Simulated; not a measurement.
Output of a run (abridged):

```
WARN the atoms were moved onto the symmetric positions of the space group found under crystal.symmetry.tolerance 1.0e-5 (fractional …
WARN basis.ecutwfc = 420 eV, the default
WARN dft: RAYON_NUM_THREADS=1 ignored (pool sized by the plan → 1); use --threads N
Pseudopotentials: kind: paw
Pseudopotential: Mo, paw, valence charge 14
Crystal: 12 atoms, lattice volume = 336.780 Å³
Basis set: ecut = 420 eV, 6637 PW (Γ), exchange–correlation on 60×60×270 points (8 copies of the dense FFT grid, shifted against one another)
Bands: 101, of which v1, the nominal top of the filled ones, is band 84 counted from 1 (83 counted from 0)
Symmetry: 6 space group operations
k-points: 8 of 49 (time reversal used)
Initial density: superposition of atomic densities (neutral atoms: chi_scale 0, normalization atom)
Initial wavefunctions: pseudopotential atomic-orbital guess
Eigensolver: davidson
Functional: x = pbe(κ = 0.804, μ = 0.2195149727645171), c = pbe(β = 0.06672455060314922)
SCF iter   1: F=—  HF=-59476.205920 eV  |F-HF|=—  |Δ(HF+E_count)|=         —  Δρ=8.16e-2  dr2=1.07e2  ethr=3.10e-3  p=0.000 e·Å  D=3.11e-14 V/Å  ΔV_dip=-0.00 eV  dr2_dipole=1.89e-9  V_vac-E_F(+/−)=6.15/6.15 eV  ⟨swp⟩=8.1  Hψ=3715  notcnv=0
all-band conjugate gradients solve this SCF's bands
efield: sawtooth ramp at fractional position 0.9500 (placed from the atoms, in the widest stretch of the axis that holds none …
preconditioner: auto → LDOS
SCF iter   2: F=—  HF=-59471.577992 eV  |F-HF|=—  |Δ(HF+E_count)|=    4.63e0  Δρ=6.47e-2  dr2=8.80e1  ethr=3.10e-3  p=-0.000 e·Å  D=-1.63e-4 V/Å  ΔV_dip=0.00 eV  dr2_dipole=7.01e-4  V_vac-E_F(+/−)=2.42/2.42 eV  ⟨swp⟩=4.5  Hψ=2128  notcnv=0  defer=49
   [... lines left out ...]
SCF iter  13: F=-59465.641732 eV  HF=-59465.641732 eV  |F-HF|=6.08e-9  |Δ(HF+E_count)|=   7.65e-9  Δρ=1.27e-6  dr2=1.07e-8  ethr=5.95e-11  p=-0.000 e·Å  D=-3.59e-7 V/Å  ΔV_dip=0.00 eV  dr2_dipole=1.22e-10  V_vac-E_F(+/−)=3.78/3.78 eV  ⟨swp⟩=15.2  [...]
WARN: efield: at this solve's end the planar-averaged density reaches 7.41e-4 e/Å³ inside the ramp window [0.9001, 0.0999] (bound 1e-5 e/Å³) …
SCF 1 converged in 13 iterations: F = -59465.641732 eV  dr2 = 1.07e-8
SCF converged after 13 iterations
Free energy (F): -59465.641732 eV
Harris-Foulkes:  -59465.641732 eV  (|F-HF|=6.08e-9)
Internal energy: -59465.526577 eV  (E = F + TS)
E sigma→0 (E₀):  -59465.584155 eV
Entropy (-TS):   -0.115155 eV (-9.596 meV/atom)
Fermi energy:    10.096904 eV
Dipole field:    D = 0.000011 V/Å  (p = 0.000021 e·Å, saw-weighted, corrected)
Work function:   Φ+ = withheld (plateau slope 7.4e-2 eV/Å)   Φ− = withheld (plateau slope 5.4e-2 eV/Å)
Levels:          The Fermi level and band energies are counted from a zero that moves with the ramp; work functions are not
Vacuum region:   at the solve's end the planar-averaged density reaches 7.41e-4 e/Å³ inside the ramp window [0.9001, 0.0999] (bound 1e-5 e/Å³)
--- Per-component energies (eV) ---
  E_band       = -2479.531078
  E_kinetic    = 5057.401742
  E_local      = -113144.942269  (includes V_loc(G=0)·N_el)
  E_nonlocal   = 1786.313071
  E_hartree    = 54183.756204
  E_xc         = -2106.714307
  E_vxc        = -2625.516005  (∫ρ·V_xc dr)
  E_paw        = -38543.939797  (= ΣΔE_a)
  E_vpaw       = -1920.299627  (= ΣTr[D̂ρ^β])
  E_aug_tail   = 0.000612  (compensation charges beyond the density's cutoff)
  E_efield     = 0.000000  (sawtooth field / dipole correction)
  E_vefield    = 0.000000  (∫n·V_field dr)
  E_ewald      = 33302.598166
  E_smearing   = -0.115155  (= −TS)
  E_closure    = -0.000000  (closes the sum)
  Σ components = -59465.641732   (vs F -59465.641732, Δ=0.00e0)
--- Forces (eV/Å), atoms counted from 1 ---
  atom   1  Mo    -0.00000000    -0.00000000    -0.28037149
  atom   2  Mo     0.00000000     0.00000000     1.93449983
  atom   3  Mo    -0.00000000    -0.00000000    -1.07010981
  atom   4  Mo    -0.00000000    -0.00000000    -0.86314397
  atom   5  Mo     0.00000000     0.00000000    -0.09943244
  atom   6  Mo     0.00000000    -0.00000000    -0.30091652
  atom   7  Mo     0.00000000     0.00000000     0.30091532
  atom   8  Mo    -0.00000000    -0.00000000     0.09942999
  atom   9  Mo     0.00000000     0.00000000     0.86314178
  atom  10  Mo     0.00000000     0.00000000     1.07011047
  atom  11  Mo    -0.00000000    -0.00000000    -1.93449634
  atom  12  Mo     0.00000000     0.00000000     0.28036910
  max |Σ_I F_I| component: 4.07e-6 eV/Å
--- Band table (eV; the first three rows and the last of 8) ---
  k-point 0: bands = ["-51.1607", "-51.0977", "-50.9851", "-50.9224", "-50.8786", "-50.8577", "-50.8272", "-50.7609", "-50.7444", "-50.7155", "-50.5790", "-50.5784", "-25.4833", "-25.4833", "-25.4583", "-25.4583", "-25.4369", "-25.4369", "-25.4036", [...]
  k-point 1: bands = ["-51.1429", "-51.0826", "-50.9752", "-50.9186", "-50.8810", "-50.8647", "-50.8360", "-50.7635", "-50.7453", "-50.7253", "-50.5874", "-50.5869", "-25.6257", "-25.5803", "-25.5269", "-25.4996", "-25.4723", "-25.4312", "-25.3863", [...]
  k-point 2: bands = ["-51.0942", "-51.0418", "-50.9515", "-50.9130", "-50.8946", "-50.8780", "-50.8603", "-50.7802", "-50.7441", "-50.7394", "-50.6085", "-50.6081", "-25.7593", "-25.6550", "-25.6282", "-25.5905", "-25.4979", "-25.4586", "-25.4263", [...]
  k-point 7: bands = ["-50.9956", "-50.9634", "-50.9449", "-50.9317", "-50.9156", "-50.9074", "-50.8736", "-50.8395", "-50.7354", "-50.7345", "-50.6385", "-50.6385", "-25.6898", "-25.6863", "-25.6245", "-25.6096", "-25.6085", "-25.5723", "-25.5453", [...]
```

The structure:

```
CELL_PARAMETERS angstrom
      4.40309     0.00000     0.00000
      2.20154     3.81319     0.00000
      0.00000     0.00000    20.05860
ATOMIC_POSITIONS crystal
  Mo 0.75000 0.75000 0.29486
  Mo 0.41667 0.41667 0.24927
  Mo 0.41667 0.41667 0.38603
  Mo 0.08333 0.08333 0.34045
  Mo 0.08333 0.08333 0.47721
  Mo 0.75000 0.75000 0.43162
  Mo 0.75000 0.75000 0.56838
  Mo 0.41667 0.41667 0.52279
  Mo 0.41667 0.41667 0.65955
  Mo 0.08333 0.08333 0.61397
  Mo 0.08333 0.08333 0.75073
  Mo 0.75000 0.75000 0.70514
```

Task: Reconstruct the input of this run.

Result: Other spellings and defaults could give the same log, and not every line can be read from it. The input that was run (DFT, PBE, plane waves, PAW files):

Input:
```yaml
crystal:
  lattice:
    - [4.40308800, 0.00000000, 0.00000000]
    - [2.20154500, 3.81318600, 0.00000000]
    - [0.00000000, 0.00000000, 20.05860000]
  atoms:
    - { symbol: Mo, position: [0.75000000, 0.75000000, 0.29485600] }
    - { symbol: Mo, position: [0.41666700, 0.41666700, 0.24927000] }
    - { symbol: Mo, position: [0.41666700, 0.41666700, 0.38603400] }
    - { symbol: Mo, position: [0.08333300, 0.08333300, 0.34044700] }
    - { symbol: Mo, position: [0.08333300, 0.08333300, 0.47720700] }
    - { symbol: Mo, position: [0.75000000, 0.75000000, 0.43162000] }
    - { symbol: Mo, position: [0.75000000, 0.75000000, 0.56838000] }
    - { symbol: Mo, position: [0.41666700, 0.41666700, 0.52279300] }
    - { symbol: Mo, position: [0.41666700, 0.41666700, 0.65955300] }
    - { symbol: Mo, position: [0.08333300, 0.08333300, 0.61396600] }
    - { symbol: Mo, position: [0.08333300, 0.08333300, 0.75073000] }
    - { symbol: Mo, position: [0.75000000, 0.75000000, 0.70514400] }
kpoints:
  mp_grid:
    grid: [7, 7, 1]
hamiltonian:
  xc: pbe
  pseudopotentials:
    paw: { folder: ./paw }
    kind: paw
efield:
  axis: 3
  dipole_correction: true
scf:
  occupations:
    method: gaussian
    width: 0.136
output:
  forces: true
  eigenvalues: true
```

The starting cell comes from a database of computed structures (which also holds hypothetical and non-ambient phases and stackings), without a prior relaxation at this level. The slab is cut from that crystal, and its faces are unrelaxed. Its lattice was rescaled in the plane by a random factor within 2.5 % of one. Spin polarisation is off. Forces in this geometry exceed 1 eV/Å.

The program is a code for electronic structure.
